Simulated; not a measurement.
S on the O site in beta Ga2O3: one set of geometries, relaxed with PBE, evaluated (PAW, plane waves to 420 eV, 500 eV under r2SCAN) with PBE, r2SCAN.

Cell and caveats: 120-site cell; 2×2×2 shifted k-points; start: the O(2) site; charged states image-corrected; finite-size errors of tenths of an eV; flagged in the runs: a host whose relaxation on this sampling wasn't shown to rest.

```csv
quantity,PBE,r2SCAN
host gap (eV),2.01,___
ε(+1/0) above the VBM (eV),0.18,___
largest moment on one atom at charge +1 (μB),0.28,___
"neutral formation energy against O2 molecule in a box, S8 molecule in a box (eV)",3.02,___
```

Task: Given the lower rungs, what does r2SCAN give?

Result: 
- host gap (eV), r2SCAN: 2.65
- ε(+1/0) above the VBM (eV), r2SCAN: 0.31
- largest moment on one atom at charge +1 (μB), r2SCAN: 0.33
- neutral formation energy against O2 molecule in a box, S8 molecule in a box (eV), r2SCAN: 2.82

The program is an electronic-structure code.
